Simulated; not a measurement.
The parent structure is YN in the rock salt structure (space group Fm-3m, No. 225; a = 4.8562 Å).

Now apply this change: a negative pressure, −2 GPa.

Levels (PAW): PBEsol (420 eV, without spin-orbit coupling); r2SCAN (500 eV, no spin-orbit coupling).

The geometry is relaxed with PBEsol.

PBEsol pressure: -1.99 GPa
PBEsol band gap: 0.10 eV
PBEsol electron mass: 1.3 mₑ along k, 0.091 mₑ across

Q: How does going to r2SCAN change the pressure, band gap and electron mass?

A: The pressure increases by 4.15 GPa, from -1.99 GPa to 2.16 GPa; the band gap goes up by 0.46 eV, from 0.10 eV to 0.56 eV; the electron mass becomes 1.3 mₑ along k, 0.14 mₑ across (at X) (PBEsol: 1.3 mₑ along k, 0.091 mₑ across).

Single points use the geometry relaxed with PBEsol. Their cutoffs differ, which shifts pressures a little. Load acts through the strain it causes; cell and atoms are relaxed under it. Effective masses come from finite differences of ±0.01 Å⁻¹. Along k means along the line from Γ to the band edge. Stability against distortions was not tested. The zero or small gap of YN can change with the level of theory.
